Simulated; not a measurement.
A periodic model of amorphous Si25O50H2 on monolayer 1H MoS2 (0001): The first 36 atoms are the crystal; the cell repeats, so the film has two interfaces. The lateral cell is the crystal's; the film's thickness and make-up were set by hand, and it can trade atoms with the crystal's faces.

The film was packed at random, melted and quenched on the CHGNet potential while the crystal's atoms were held, annealed with the faces free, and all was then relaxed with DFT. O atoms were pushed apart under 1.9 Å during the dynamics, to hinder bonds among them. The hot cell started wider than the set density and was brought back towards it in steps. It is the lowest in DFT energy of 4 quenches. It is a model cell: composition and starting density were chosen by hand. No dispersion term was used.

```
Mo12H2O50S24Si25
1.0
    9.55396     0.00000     0.00000
    0.00000    11.03196     0.00000
    0.00000     0.00000    19.13099
Mo S Si O H
12 24 25 50 2
Direct
  0.96460   0.17298   0.09558
  0.13035   0.42424   0.09489
  0.96691   0.67571   0.09473
  0.13169   0.92377   0.09546
  0.29767   0.17402   0.09472
  0.46462   0.42405   0.09504
  0.29834   0.67371   0.09525
  0.46463   0.92416   0.09498
  0.63096   0.17359   0.09495
  0.79768   0.42187   0.09491
  0.62947   0.67536   0.09415
  0.79821   0.92329   0.09511
  0.13110   0.09053   0.01338
  0.96412   0.33883   0.01465
  0.13297   0.59195   0.01354
  0.96658   0.84295   0.01378
  0.46427   0.09101   0.01311
  0.29759   0.34145   0.01312
  0.46308   0.59118   0.01327
  0.29805   0.84112   0.01325
  0.79816   0.09047   0.01346
  0.63051   0.33996   0.01320
  0.79921   0.59129   0.01461
  0.63064   0.84267   0.01281
  0.13186   0.09045   0.17628
  0.96412   0.34074   0.17719
  0.13124   0.59137   0.17691
  0.96499   0.84112   0.17720
  0.46422   0.09133   0.17637
  0.29646   0.34182   0.17574
  0.46548   0.59124   0.17673
  0.29870   0.84064   0.17682
  0.79727   0.09051   0.17695
  0.63138   0.34068   0.17671
  0.79776   0.59173   0.17518
  0.63088   0.84099   0.17663
  0.67814   0.34629   0.50021
  0.44834   0.94670   0.54592
  0.94671   0.18053   0.52445
  0.02870   0.40909   0.83163
  0.51742   0.23497   0.38371
  0.86796   0.50435   0.70666
  0.25508   0.75411   0.57667
  0.35019   0.59789   0.50827
  0.57559   0.75616   0.45807
  0.87948   0.52300   0.54792
  0.18803   0.03630   0.35911
  0.13881   0.39639   0.48002
  0.88007   0.99292   0.63795
  0.47272   0.97705   0.38919
  0.07476   0.92235   0.76851
  0.57525   0.06527   0.67703
  0.10573   0.68219   0.70653
  0.37339   0.01978   0.79474
  0.29938   0.48826   0.76638
  0.01043   0.97548   0.43404
  0.27821   0.28293   0.36687
  0.47020   0.26901   0.76280
  0.85765   0.79115   0.52025
  0.82427   0.60907   0.89273
  0.60158   0.49846   0.79869
  0.74189   0.03885   0.68021
  0.01082   0.48712   0.49770
  0.96020   0.10380   0.59675
  0.48615   0.62718   0.45721
  0.74425   0.74726   0.46090
  0.64670   0.31069   0.41714
  0.28723   0.45983   0.50657
  0.56514   0.09569   0.36240
  0.12434   0.74094   0.62894
  0.37363   0.23089   0.43363
  0.54256   0.84173   0.38901
  0.73398   0.48711   0.50714
  0.44459   0.55715   0.79002
  0.04160   0.27223   0.86230
  0.08873   0.26398   0.51172
  0.94533   0.63508   0.71635
  0.18746   0.17534   0.32951
  0.80902   0.26604   0.52939
  0.21005   0.01400   0.76852
  0.94987   0.40466   0.75518
  0.58066   0.35160   0.80785
  0.37630   0.64604   0.58982
  0.13774   0.78316   0.76581
  0.52113   0.04309   0.59747
  0.90796   0.08444   0.46098
  0.16678   0.38392   0.39460
  0.34656   0.35792   0.73271
  0.17025   0.02792   0.44567
  0.21620   0.57020   0.70995
  0.54200   0.82557   0.53167
  0.40710   0.16335   0.81340
  0.42608   0.31038   0.32173
  0.67190   0.55549   0.86873
  0.85799   0.74481   0.88236
  0.89199   0.66703   0.56119
  0.88082   0.46008   0.62547
  0.48419   0.98116   0.73130
  0.70476   0.52114   0.73111
  0.30241   0.89615   0.57977
  0.98224   0.84741   0.47153
  0.33365   0.96883   0.33849
  0.03340   0.96919   0.34676
  0.97933   0.94473   0.83686
  0.18866   0.46321   0.83013
  0.93915   0.50137   0.88186
  0.82572   0.89211   0.58059
  0.98938   0.94252   0.69508
  0.54978   0.20770   0.69623
  0.43692   0.00945   0.47004
  0.22815   0.70455   0.49502
  0.97452   0.21035   0.84936
  0.92902   0.87049   0.85503
```

All values below come from PBE, scalar-relativistic without spin-orbit coupling (plane waves to 420 eV, PAW). Sampling: a 3×2×1 Γ-centred mesh; Fermi-Dirac width 0.01 eV; collinear spin, started from moments on atoms (at the end a net moment of 2.0 μB). On the 2D mesh stress components reach 0.9 GPa and force components 0.16 eV/Å. The crystal spans z = 0.2 to 3.4 Å (c = 19.1 Å).

The quench (nominally 610 K/ps over its main leg) was far faster than any real one, so the model tends to hold more defects than a real film. One small periodic cell is one sample of the glass; other quenches scatter about these values.

log10 of the states by slice (weights in the atoms' Voronoi cells, binned by the atoms' height, so slices without atoms are blank; states per eV and 1 Å slice, plus 0.01; Gaussian width 0.15 eV), x = z in Å, y = E - EF in eV:

```
|-- =  +++*=+=+=++  |
|== =  +++*==-+==+  |
|+* +  ++++==-+=++  |
|#% #  ++=+-=-====  |
|%% %  ++++==:=--=  |
|#% #  +=++-=:-::=  |
|#% #  =-==:-.:.:-  |
|#% #  -:.: .   :-  |
|#% #  -.       :=  |
|#@ %  -.      .:=  |
|%@ %  -.     ::==  |
|%@ %  -:.-...--+=  |
|%@ %  -=:*-:.--+=  |
|%@ %  --:+-. ::==  |
|*% *  .. :     :-  |
|-* -               |
|.- .               |
|                   |
|             ..-   |
|::     : =...-=*   |
|-= :  .=:*-..--+.  |
|+# +  .-.+:  ..:-  |
|*% *  :  .     :=  |
|#% #  :        .+  |
|%@ %  : .    ..-#  |
|%% %  -.:    ::=#  |
|%# %  -.:  ..--+*  |
|%# %  =:=-:=:+=**  |
|%% @  *=**+*-****  |
|%% %  #+%#*#+####  |
|%% %  #*%##%*%###  |
|%% #  #*%##%*%###  |
|%% %  #*###%+%#%#  |
|%% %  ##%##%*%#%#  |
|%@ %  ##%##%*%#%#  |
|%% %  %#%##%*%###  |
|%% %  ##%#*%*####  |
|%% %  ####*%*%###  |
|## #  ####*#+%###  |
|## #  ####*#+#***  |
|%# %  **##*#+*+++  |
|%% %  **#**#=*+++  |
```
Scale: ten equal steps from -2.000 (start of ' ') to 1.538 (end of '@'), in the order ' .:-=+*#%@'; x runs from 0.503 to 18.6, y from -6.00 (bottom) to 4.25 (top).

The cell's highest filled and lowest empty level lie 1.1 eV apart, less than the spacing of the crystal's own band edges in the map, so interface or film states lie in it; no band offsets are read from this model.
